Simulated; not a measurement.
CaTiO3 (Pnma, No. 62), treated with r²SCAN (PAW).

Numerical settings: plane-wave cutoff 560 eV, 6×6×6 k mesh, Fermi–Dirac smearing 0.01 eV, no spin polarisation, scalar-relativistic PAW data made under PBE.

Shape and atoms are relaxed at each volume.

Pressure at four volumes; x = ln(V/11.141 Å³). One pressure is withheld.

```json
[
 {"V (Å³/atom)": "10.695", "x": "-0.0409", "P (GPa)": "8.48"},
 {"V (Å³/atom)": "11.141", "x": "0.0000", "P (GPa)": "-0.01"},
 {"V (Å³/atom)": "11.364", "x": "0.0198", "P (GPa)": "-3.63"},
 {"V (Å³/atom)": "11.586", "x": "0.0392", "P (GPa)": "?"}
]
```

Question: Pass a parabola P(x) through the three rows shown, estimate the bulk modulus and its pressure derivative near zero pressure, and predict the withheld pressure.

Answer: Slopes between the rows: (-0.01 − (8.48))/(0.0000 − (-0.0409)) = -207.58 and (-3.63 − (-0.01))/(0.0198 − (0.0000)) = -182.83 GPa. Their difference over the span 0.0607 is c = 24.75/0.0607 = 407.7 GPa, so P(x) = 8.48 + (-207.58)(x − (-0.0409)) + 407.7 (x − (-0.0409))(x − (0.0000)). At the middle row B = −dP/dx = −[-207.58 + 407.7 × 0.0409] = 190.9 GPa, and B′ = dB/dP = 2c/B = 4.3. At x = 0.0392 the parabola gives -6.87 GPa; the run gives -6.89 GPa. The Birch–Murnaghan fit to the energies at all volumes has B0 = 191 GPa and B′ = 4.2.

Note: the relaxation could not lower the start's symmetry, so the cell can be a saddle point above a distorted one; the bulk modulus comes from volumes at which shape and atoms were relaxed.

The program is a first-principles code.
